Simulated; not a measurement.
Surface: wurtzite AlN(10-10), 3x2 cell, 3 double layers, lowest double layer fixed; cell 9.3 x 10.0 Å; about 6 Å thick over its heavy atoms, 24 atoms held. Computed with PBE-D3(BJ) (plane waves to 420 eV, PAW). Sampling: 1x1x1 k points. The slab states were run without spin polarisation. A thicker slab, a larger cell or a denser mesh can move such energies by a tenth of an eV or more. Each barrier is the saddle point's height over the relaxed start (climbing-image NEB, finished by a saddle search where needed); no vibrational corrections are included. A partial Hessian shows a single imaginary mode at the top, within the atoms moved. The relaxed ends are local minima reached from one prepared geometry each.

The reaction: PH3 dissociates at its P-H bond, P on Al and H on N (to an N site 3.2 Å from the first). Bonds to break: P(a0)-H(a3). Bonds to form or keep: N(24)-H(a3), Al(37)-P(a0).

Relaxed start, atoms near the reaction:

```
atom    x (Å)   y (Å)   z (Å)
------  -----  ------  ------
N(0)    0.008   1.866   7.233
Al(1)   0.006   0.110   6.980
Al(2)   1.562   2.446   6.446
N(3)    1.569   4.342   6.361
Al(4)   1.559  -0.023   4.499
N(5)    1.560   1.873   4.564
N(12)   0.007   6.838   7.226
Al(13)  0.009   5.085   6.964
Al(14)  1.567   7.412   6.448
N(15)   1.555  -0.642   6.355
Al(16)  1.571   4.956   4.516
N(17)   1.559   6.853   4.561
N(24)   3.114   1.851   7.228
Al(25)  3.114   0.095   6.974
Al(26)  4.666   2.446   6.446
N(27)   4.659   4.342   6.362
Al(28)  4.670  -0.023   4.499
N(29)   4.668   1.873   4.564
Al(30)  3.114   2.469   3.724
N(31)   3.114   4.361   3.661
N(36)   3.114   6.850   7.222
Al(37)  3.114   5.058   7.122
Al(38)  4.661   7.412   6.448
N(39)   4.673  -0.642   6.355
Al(40)  4.657   4.956   4.517
N(41)   4.669   6.853   4.562
Al(42)  3.114   7.443   3.726
N(48)   6.220   1.866   7.233
Al(49)  6.222   0.110   6.980
N(60)   6.221   6.839   7.226
Al(61)  6.219   5.086   6.965
P(a0)   3.111   4.289   9.497
H(a1)   4.159   4.820  10.294
H(a2)   2.024   4.787  10.264
H(a3)   3.124   2.942   9.931
```

Q: What does the calculation give for this step?

A: Barrier 0.13 eV forward and 0.95 eV back, reaction energy -0.82 eV.

Q: How long are the bonds that change, at the top of the path?

A: 
```json
[
 {"pair": "N(24)-H(a3)", "start (Å)": "2.92", "top (Å)": "1.69", "end (Å)": "1.03"},
 {"pair": "Al(37)-P(a0)", "start (Å)": "2.50", "top (Å)": "2.47", "end (Å)": "2.40"},
 {"pair": "P(a0)-H(a3)", "start (Å)": "1.42", "top (Å)": "1.51", "end (Å)": "2.45"}
]
```
